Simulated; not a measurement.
Abridged output:

```
Pseudopotential: Te, paw, valence charge 16
Pseudopotential: Si, paw, valence charge 4
Crystal: 12 atoms, lattice volume = 342.444 Å³
Basis set: ecut = 420 eV, 6731 PW (Γ), exchange–correlation on 90×72×144 points (8 copies of the dense FFT grid, shifted against one another)
Bands: 84, of which v1, the nominal top of the filled ones, is band 72 counted from 1 (71 counted from 0)
Symmetry: 8 space group operations
k-points: 48 of 168
Functional: x = pbe(κ = 0.804, μ = 0.2195149727645171), c = pbe(β = 0.06672455060314922)
SCF iter   1: F=—  HF=-58381.045460 eV  |F-HF|=—  |Δ(HF+E_count)|=         —  Δρ=3.06e-3  dr2=5.11e-2  ethr=1.77e-3  ⟨swp⟩=7.1  Hψ=16245  notcnv=0  defer=45
SCF iter   2: F=—  HF=-58381.037712 eV  |F-HF|=—  |Δ(HF+E_count)|=   7.75e-3  Δρ=1.83e-3  dr2=1.92e-2  ethr=3.55e-5  ⟨swp⟩=2.0  Hψ=5305  notcnv=0  defer=110
SCF 1 converged in 10 iterations: F = -58381.035357 eV  dr2 = 3.86e-10
SCF converged after 10 iterations
Free energy (F): -58381.035357 eV
Internal energy: -58380.968054 eV  (E = F + TS)
E sigma→0 (E₀):  -58381.001705 eV
Entropy (-TS):   -0.067303 eV (-5.609 meV/atom)
Fermi energy:    8.292321 eV
--- Forces (eV/Å), atoms counted from 1 ---
  atom   1  Te     0.00065163     0.00000000    -0.00083885
  atom   2  Te     0.00065163     0.00000000     0.00083885
  atom   3  Te    -0.00065163     0.00000000     0.00083885
  atom   4  Te    -0.00065163     0.00000000    -0.00083885
  atom   5  Te     0.00057264     0.00000000     0.00096572
  atom   6  Te     0.00057264     0.00000000    -0.00096572
  atom   7  Te    -0.00057264     0.00000000    -0.00096572
  atom   8  Te    -0.00057264     0.00000000     0.00096572
  atom   9  Si     0.00005464    -0.00000000     0.00015478
  atom  10  Si     0.00005464     0.00000000    -0.00015478
  atom  11  Si    -0.00005464    -0.00000000    -0.00015478
  atom  12  Si    -0.00005464     0.00000000     0.00015478
--- Stress (GPa, compression-positive) ---
       -0.000536       0.000000       0.000000
        0.000000       0.003802       0.000000
        0.000000       0.000000      -0.004693
  P = ⅓ Tr σ = -0.0005 GPa (-0.005 kbar)
```

What was computed, and what are the main results?

SiTe2, 12 atoms in the cell, with PBE/PAW, without spin-orbit coupling. The last SCF converged to F = -58381.035357 eV, or -4865.0863 eV per atom, at a pressure of 0.00 GPa. The total energy compares only with runs of the same code, potentials and settings.

Stability against distortions was not tested. All final runs are without spin polarisation. The cell was made from Ni2Si by this change: Ni → Te; the result is a hypothetical phase, not in the database extracts checked.
